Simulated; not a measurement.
# Pt, response to strain

Consider Pt in the fcc (Cu type) structure (space group Fm-3m, No. 225; a = 3.920 Å; relaxed with 0.1 eV smearing). Axes: x, y, z lie along the cube axes.

Strains are applied to the cell and any free atomic positions relax; under biaxial strain the out-of-plane vector relaxes too.

Calculations: PBEsol, no SOC.

Candidates:
(a) biaxial strain −2.08 %, plane normal [111], relaxed out of plane
(b) biaxial strain −0.83 %, plane normal [111], relaxed out of plane
(c) biaxial strain +0.83 %, plane normal [111], relaxed out of plane
(d) biaxial strain −1.25 %, plane normal [111], relaxed out of plane
(e) biaxial strain −2.50 %, plane normal [111], relaxed out of plane

Order them by out-of-plane strain, lowest first.

(c) biaxial strain +0.83 %, plane normal [111], relaxed out of plane (-0.92 %), (b) biaxial strain −0.83 %, plane normal [111], relaxed out of plane (+0.96 %), (d) biaxial strain −1.25 %, plane normal [111], relaxed out of plane (+1.45 %), (a) biaxial strain −2.08 %, plane normal [111], relaxed out of plane (+2.45 %), (e) biaxial strain −2.50 %, plane normal [111], relaxed out of plane (+2.97 %)

Whether these cells are dynamically stable was not tested. The final runs are not spin-polarised.
